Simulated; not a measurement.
**Tl, thickness series**

Start from Tl in the hcp (Mg type) structure (space group P6_3/mmc, No. 194; a = 3.5195 Å, c = 5.6022 Å). Axes: x lies along a and z along c of the hexagonal cell.

Free-standing slabs (1 atom(s) a layer) normal to the z axis with 15 Å of vacuum; in-plane cell held at bulk.

Computed with DFT with r2SCAN, PAW potentials and a 500 eV plane-wave cutoff, no SOC.

Notes on the quantities. layer's space group: with vacuum; excess energy per area of both faces: slab less bulk energy over the cell's area: twice a surface energy; uncertain by up to 0.1 J/m².

```csv
variant,shortest interatomic distance,layer's space group,excess energy per area of both faces,thickness between the outermost nuclei
base,3.461 Å,–,–,–
1 layer,3.520 Å,P6/mmm (No. 191),–,–
2 layers,3.519 Å,P-3m1 (No. 164),0.76 J/m²,2.87 Å
3 layers,3.385 Å,P-6m2 (No. 187),0.66 J/m²,5.41 Å
4 layers,3.323 Å,P-3m1 (No. 164),0.63 J/m²,8.11 Å
5 layers,3.405 Å,P-6m2 (No. 187),0.7 J/m²,11.02 Å
6 layers,3.425 Å,P-3m1 (No. 164),0.7 J/m²,13.91 Å
7 layers,3.392 Å,P-6m2 (No. 187),0.7 J/m²,16.62 Å
```

The excess energy carries the mismatch between the slab's and the bulk's meshes. Whether these cells are dynamically stable was not tested.
